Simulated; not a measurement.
A structure of Al-slab on hBN (a run towards one local minimum of the spacing) (with B/N of the lower layer towards Al of the upper; layers strained to one cell) off equilibrium:

```
CELL_PARAMETERS angstrom
      7.52646     0.00000     0.00000
     -3.76323     6.51810     0.00000
      0.00000     0.00000    28.06300
ATOMIC_POSITIONS crystal
  B  0.11111 0.22222 0.33852
  B  0.11111 0.55556 0.33852
  B  0.11111 0.88889 0.33852
  B  0.44444 0.22222 0.33852
  B  0.44444 0.55556 0.33852
  B  0.44444 0.88889 0.33852
  B  0.77778 0.22222 0.33852
  B  0.77778 0.55556 0.33852
  B  0.77778 0.88889 0.33852
  N  0.22222 0.11111 0.33852
  N  0.22222 0.44444 0.33852
  N  0.22222 0.77778 0.33852
  N  0.55556 0.11111 0.33852
  N  0.55556 0.44444 0.33852
  N  0.55556 0.77778 0.33852
  N  0.88889 0.11111 0.33852
  N  0.88889 0.44444 0.33852
  N  0.88889 0.77778 0.33852
  Al 0.19048 0.23810 0.41336
  Al 0.33333 0.66667 0.41336
  Al 0.47619 0.09524 0.41336
  Al 0.61905 0.52381 0.41336
  Al 0.76191 0.95238 0.41336
  Al 0.90476 0.38095 0.41336
  Al 0.04762 0.80952 0.41336
  Al 0.38095 0.47619 0.49606
  Al 0.52381 0.90476 0.49606
  Al 0.66667 0.33333 0.49606
  Al 0.80952 0.76190 0.49606
  Al 0.95238 0.19048 0.49606
  Al 0.09524 0.61905 0.49606
  Al 0.23810 0.04762 0.49606
  Al 0.42857 0.28572 0.57877
  Al 0.57143 0.71429 0.57877
  Al 0.71429 0.14286 0.57877
  Al 0.85714 0.57143 0.57877
  Al 0.00000 0.00000 0.57877
  Al 0.14286 0.42857 0.57877
  Al 0.28571 0.85714 0.57877
  Al 0.19048 0.23810 0.66147
  Al 0.33333 0.66667 0.66147
  Al 0.47619 0.09524 0.66147
  Al 0.61905 0.52381 0.66147
  Al 0.76191 0.95238 0.66147
  Al 0.90476 0.38095 0.66147
  Al 0.04762 0.80952 0.66147
```

Method: PBE+D3(BJ) (plane waves to 420 eV, PAW). Scalar-relativistic, without spin–orbit coupling. Its k-point mesh 5×5×1, Fermi–Dirac width 0.05 eV. A dipole correction is on.

**Question.** What forces act on the atoms (eV/Å, in the order given)?

**Answer.** 
```tsv
atom	Fx	Fy	Fz
B1	-0.315	-0.107	-0.266
B2	0.387	0.241	0.068
B3	0.065	0.326	-0.266
B4	-0.591	-0.098	0.190
B5	-0.402	0.215	0.068
B6	0.015	-0.456	0.068
B7	0.380	-0.463	0.190
B8	0.211	0.560	0.190
B9	0.250	-0.219	-0.266
N10	0.180	0.396	-1.843
N11	0.137	0.368	-1.887
N12	0.250	-0.303	-1.887
N13	-0.381	-0.036	-1.178
N14	0.159	0.348	-1.178
N15	-0.388	-0.065	-1.887
N16	-0.433	-0.042	-1.843
N17	0.222	-0.312	-1.178
N18	0.253	-0.354	-1.843
Al19	0.537	-0.237	2.455
Al20	0.000	0.000	1.801
Al21	0.567	-0.052	1.614
Al22	-0.328	-0.465	1.614
Al23	-0.063	0.584	2.455
Al24	-0.239	0.517	1.614
Al25	-0.474	-0.347	2.455
Al26	-0.058	0.011	0.207
Al27	0.019	-0.056	0.207
Al28	0.000	0.000	0.255
Al29	0.054	0.014	0.288
Al30	-0.015	-0.054	0.288
Al31	0.038	0.044	0.207
Al32	-0.039	0.040	0.288
Al33	-0.036	-0.050	-0.135
Al34	0.013	-0.009	-0.125
Al35	0.061	-0.006	-0.135
Al36	-0.025	0.056	-0.135
Al37	0.000	0.000	-0.111
Al38	-0.015	-0.007	-0.125
Al39	0.001	0.016	-0.125
Al40	-0.016	-0.003	-0.018
Al41	0.000	0.000	-0.010
Al42	-0.015	0.007	-0.014
Al43	0.013	0.009	-0.014
Al44	0.010	-0.012	-0.018
Al45	0.001	-0.016	-0.014
Al46	0.005	0.015	-0.018
```
